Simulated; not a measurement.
# Cubic perovskite BaHfO₃: properties by level of theory

Reference values: lattice constant a 4.171 Å (measured, room temperature, not corrected to a static lattice, our sources range from 4.171 to 4.180; as tabulated in Zhao et al. (2008), arXiv:0809.3506).

```tsv
level (code)	lattice constant a (Å)	bulk modulus B0 (GPa)	band gap (eV)
PBE+SOC	4.205	…	…
PBE-D3(BJ)	4.184	…	3.66
r²SCAN+rVV10	…	175	4.19
```

Problem. Complete the blanks.

Solution. 
- PBE+SOC, bulk modulus B0 (GPa): 156
- PBE+SOC, band gap (eV): 3.59
- PBE-D3(BJ), bulk modulus B0 (GPa): 161
- r²SCAN+rVV10, lattice constant a (Å): 4.165

Computed values are for a static lattice. Spin–orbit coupling is included only where a level's name says +SOC; with heavier elements it mostly lowers gaps and can invert bands.  Band gaps are at the level's own equilibrium cell, except that of PBE+SOC, which is at the measured cell (4.171 Å). Cutoffs differ between the levels. The program's density-functional and Hartree–Fock values are scalar-relativistic unless marked +SOC, with PAW data made under PBE.

The program's density-functional and Hartree–Fock values are scalar-relativistic unless marked +SOC, with PAW data made under PBE.

Computed values are for the static lattice.
